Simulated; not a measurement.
Adsorption energy and surface dipole of O2 on monolayer 1H MoS2, one in a 3x3 cell, started at the site 'over Mo at depth 1.6 Å', worked from the runs' numbers; total energies count from the potentials' own zero.

Host crystal: monolayer 1H MoS2, with a band gap (PBE, scalar-relativistic without spin-orbit coupling).

Computed with PBE with D3(BJ) dispersion (plane waves to 420 eV, PAW).

Slab: 29 atoms; k 2x2x1, smearing 0.01 eV, dipole-corrected; 1 atoms held, the rest relaxed; no symmetry held; spin-polarised from one start with parallel moments (other orders not tried), ending with about 2.0 μB a cell; orders that need a larger cell were not tried, no spin-orbit, no U. At the end no host atom lies within bonding distance. In D3-corrected PBE it is, or lies within 0.03 eV of, the lowest of the starts that converged.

```
quantity                                                            value
----------------------------------------------------------  -------------
slab with the adsorbate                                     -62003.845 eV
clean slab, same cell and mesh                              -60873.796 eV
reference, O2(g)                                             -1129.944 eV
area of the cell                                                 79.05 Å²
change of the step from the bottom to the top vacuum level      -0.011 eV
```

Task: What is the adsorption energy against this reference?

Result: E(slab + adsorbate) − E(slab) − E(reference) = -0.10 eV, so in this state the adsorbate is more stable than in the reference, at a coverage of 1.27 a nm².
